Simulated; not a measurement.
rock-salt TaN (1 1 0) on tetragonal HfO2 (1 0 0), 2 Al on Hf sites of the substrate and one O taken out at each interface (film strained to the substrate, started from cuts of the bulks and a machine-learned relaxation; slabs Al4Hf20O46 and N24Ta24, which can lie off the formulas)

A periodic stack without vacuum, rock-salt TaN (1 1 0) on tetragonal HfO2 (1 0 0), 2 Al on Hf sites of the substrate and one O taken out at each interface (film strained to the substrate, started from cuts of the bulks and a machine-learned relaxation; slabs Al4Hf20O46 and N24Ta24, which can lie off the formulas): substrate slab Al4Hf20O46, film N24Ta24, surface cells [[1, -1], [3, 0]] and [[0, -2], [2, -2]], film strained by -0.1 and +3.2 %, outermost planes HfO/HfO and NTa/NTa as cut, which need not be the usual terminations and can put a slab off its formula.

The start was prepared with a machine-learned potential, and the result is one local minimum, with the in-plane cell held and forces under 0.04 eV/Å; the film can end far from its bulk form.

Level of theory: PBE (plane waves to 420 eV, PAW). Spin–orbit coupling is left out; the runs are not spin-polarised; PBE gaps are too small against experiment. Its k-point mesh 5×3×1, Fermi–Dirac width 0.05 eV.

The interface area comes out as 56.9 Å². The period is 24.40 Å. The heights between the nearest atoms of the two slabs at the two interfaces is 1.91 and 1.44 Å. The Hf–Ta contacts across the interfaces within 1.22 times the sum of covalent radii is 13, mean 3.71 Å. The Al–Ta contacts across the interfaces within 1.22 times the sum of covalent radii comes out as 7, mean 3.10 Å and the O–Ta contacts across the interfaces within 1.22 times the sum of covalent radii comes out as 7, mean 2.07 Å. The Al–N contacts across the interfaces within 1.22 times the sum of covalent radii is 2, mean 1.95 Å.

```yaml
crystal:
  lattice:
    - [6.37969, -0.00056, 0.03759]
    - [6.10836, 8.91866, 0.26272]
    - [0.48791, 1.14246, 24.44155]
  atoms:
    - { symbol: Al, position: [0.50661, 0.31877, 0.04529] }
    - { symbol: Al, position: [0.49306, 0.75105, 0.03754] }
    - { symbol: Hf, position: [0.52615, 0.02254, 0.06211] }
    - { symbol: Hf, position: [0.02154, 0.03010, 0.10893] }
    - { symbol: Hf, position: [0.96635, 0.37761, 0.10090] }
    - { symbol: Hf, position: [0.08814, 0.69841, 0.09424] }
    - { symbol: O, position: [0.77011, 0.08576, 0.03688] }
    - { symbol: O, position: [0.73263, 0.78531, 0.06258] }
    - { symbol: O, position: [0.29604, 0.25955, 0.05984] }
    - { symbol: O, position: [0.29280, 0.66904, 0.02590] }
    - { symbol: O, position: [0.23995, 0.00186, 0.03416] }
    - { symbol: O, position: [0.78913, 0.27219, 0.08890] }
    - { symbol: O, position: [0.78027, 0.54274, 0.03958] }
    - { symbol: O, position: [0.81853, 0.92972, 0.12442] }
    - { symbol: O, position: [0.29576, 0.46849, 0.09655] }
    - { symbol: O, position: [0.31714, 0.78904, 0.10598] }
    - { symbol: O, position: [0.27880, 0.08200, 0.13020] }
    - { symbol: Hf, position: [0.45443, 0.39265, 0.18085] }
    - { symbol: Hf, position: [0.44680, 0.70726, 0.19469] }
    - { symbol: Hf, position: [0.54567, 0.00990, 0.19224] }
    - { symbol: Hf, position: [0.93472, 0.06486, 0.25470] }
    - { symbol: Hf, position: [0.01811, 0.35327, 0.24992] }
    - { symbol: Hf, position: [0.97173, 0.68564, 0.25959] }
    - { symbol: O, position: [0.66060, 0.15622, 0.18217] }
    - { symbol: O, position: [0.65611, 0.49995, 0.15900] }
    - { symbol: O, position: [0.66600, 0.79008, 0.19741] }
    - { symbol: O, position: [0.15362, 0.35450, 0.17352] }
    - { symbol: O, position: [0.17022, 0.64001, 0.18047] }
    - { symbol: O, position: [0.14932, 0.93622, 0.19313] }
    - { symbol: O, position: [0.77491, 0.29247, 0.23989] }
    - { symbol: O, position: [0.76716, 0.57534, 0.26294] }
    - { symbol: O, position: [0.80303, 0.92012, 0.25904] }
    - { symbol: O, position: [0.27897, 0.42888, 0.25741] }
    - { symbol: O, position: [0.28750, 0.70445, 0.26864] }
    - { symbol: O, position: [0.27933, 0.10718, 0.25149] }
    - { symbol: Hf, position: [0.41870, 0.35820, 0.34233] }
    - { symbol: Hf, position: [0.50373, 0.66039, 0.33628] }
    - { symbol: Hf, position: [0.44486, 0.03330, 0.33578] }
    - { symbol: Hf, position: [0.98089, 0.00605, 0.39862] }
    - { symbol: Hf, position: [0.94508, 0.32966, 0.41140] }
    - { symbol: Hf, position: [0.91463, 0.70298, 0.40614] }
    - { symbol: O, position: [0.63971, 0.14404, 0.31714] }
    - { symbol: O, position: [0.64018, 0.43846, 0.34782] }
    - { symbol: O, position: [0.64089, 0.79418, 0.33121] }
    - { symbol: O, position: [0.13965, 0.28380, 0.33100] }
    - { symbol: O, position: [0.11442, 0.58648, 0.33975] }
    - { symbol: O, position: [0.15327, 0.98389, 0.32575] }
    - { symbol: O, position: [0.74037, 0.22398, 0.41503] }
    - { symbol: O, position: [0.76107, 0.56968, 0.40929] }
    - { symbol: O, position: [0.75354, 0.93311, 0.39294] }
    - { symbol: O, position: [0.26515, 0.34425, 0.41430] }
    - { symbol: O, position: [0.24841, 0.74152, 0.39885] }
    - { symbol: O, position: [0.24962, 0.08468, 0.41100] }
    - { symbol: Hf, position: [0.43869, 0.32203, 0.48510] }
    - { symbol: Hf, position: [0.45321, 0.67758, 0.47668] }
    - { symbol: Hf, position: [0.40058, 0.00820, 0.50100] }
    - { symbol: Al, position: [0.96568, 0.93133, 0.54055] }
    - { symbol: Al, position: [0.86751, 0.37754, 0.54345] }
    - { symbol: Hf, position: [0.99966, 0.63165, 0.55264] }
    - { symbol: O, position: [0.63989, 0.09351, 0.50745] }
    - { symbol: O, position: [0.63915, 0.42160, 0.48439] }
    - { symbol: O, position: [0.60806, 0.80532, 0.46443] }
    - { symbol: O, position: [0.12440, 0.25075, 0.49738] }
    - { symbol: O, position: [0.14070, 0.57369, 0.47151] }
    - { symbol: O, position: [0.12611, 0.92753, 0.47458] }
    - { symbol: O, position: [0.76053, 0.57292, 0.53208] }
    - { symbol: O, position: [0.72094, 0.86631, 0.56052] }
    - { symbol: O, position: [0.29015, 0.39526, 0.56336] }
    - { symbol: O, position: [0.20978, 0.72065, 0.53993] }
    - { symbol: O, position: [0.22588, 0.96527, 0.56363] }
    - { symbol: N, position: [0.50186, 0.12570, 0.64348] }
    - { symbol: N, position: [0.00135, 0.13893, 0.64648] }
    - { symbol: N, position: [0.50317, 0.62874, 0.65040] }
    - { symbol: N, position: [0.02055, 0.62418, 0.64194] }
    - { symbol: N, position: [0.46960, 0.38091, 0.70922] }
    - { symbol: N, position: [0.99283, 0.38447, 0.70841] }
    - { symbol: N, position: [0.45797, 0.88089, 0.70726] }
    - { symbol: N, position: [0.99123, 0.87718, 0.70788] }
    - { symbol: N, position: [0.02016, 0.09170, 0.77025] }
    - { symbol: N, position: [0.53510, 0.09456, 0.76967] }
    - { symbol: N, position: [0.01853, 0.59764, 0.76895] }
    - { symbol: N, position: [0.53500, 0.59292, 0.76737] }
    - { symbol: N, position: [0.98103, 0.35619, 0.83581] }
    - { symbol: N, position: [0.48260, 0.36075, 0.83331] }
    - { symbol: N, position: [0.95723, 0.86159, 0.83118] }
    - { symbol: N, position: [0.48281, 0.86025, 0.83277] }
    - { symbol: N, position: [0.50712, 0.07288, 0.89403] }
    - { symbol: N, position: [0.02885, 0.07132, 0.89239] }
    - { symbol: N, position: [0.54575, 0.56397, 0.89706] }
    - { symbol: N, position: [0.02620, 0.57529, 0.89089] }
    - { symbol: N, position: [0.49619, 0.34499, 0.96687] }
    - { symbol: N, position: [0.01679, 0.31197, 0.95795] }
    - { symbol: N, position: [0.50753, 0.80023, 0.95817] }
    - { symbol: N, position: [0.97357, 0.84614, 0.94995] }
    - { symbol: Ta, position: [0.74720, 0.12993, 0.70336] }
    - { symbol: Ta, position: [0.25805, 0.12525, 0.70807] }
    - { symbol: Ta, position: [0.75027, 0.64147, 0.69735] }
    - { symbol: Ta, position: [0.26139, 0.62725, 0.70212] }
    - { symbol: Ta, position: [0.27695, 0.35484, 0.64574] }
    - { symbol: Ta, position: [0.76809, 0.36487, 0.65359] }
    - { symbol: Ta, position: [0.20656, 0.91797, 0.64323] }
    - { symbol: Ta, position: [0.75238, 0.89284, 0.64568] }
    - { symbol: Ta, position: [0.25314, 0.11341, 0.82882] }
    - { symbol: Ta, position: [0.75893, 0.10727, 0.83180] }
    - { symbol: Ta, position: [0.25905, 0.61144, 0.83086] }
    - { symbol: Ta, position: [0.75085, 0.60637, 0.83090] }
    - { symbol: Ta, position: [0.74610, 0.34942, 0.77143] }
    - { symbol: Ta, position: [0.24420, 0.34759, 0.77286] }
    - { symbol: Ta, position: [0.73715, 0.84483, 0.76859] }
    - { symbol: Ta, position: [0.25000, 0.83876, 0.77343] }
    - { symbol: Ta, position: [0.73384, 0.07833, 0.95347] }
    - { symbol: Ta, position: [0.24198, 0.08369, 0.95385] }
    - { symbol: Ta, position: [0.81218, 0.54328, 0.95503] }
    - { symbol: Ta, position: [0.22833, 0.61038, 0.95210] }
    - { symbol: Ta, position: [0.26908, 0.32844, 0.90136] }
    - { symbol: Ta, position: [0.74882, 0.31724, 0.90258] }
    - { symbol: Ta, position: [0.25142, 0.82464, 0.89386] }
    - { symbol: Ta, position: [0.74463, 0.81813, 0.90206] }
```
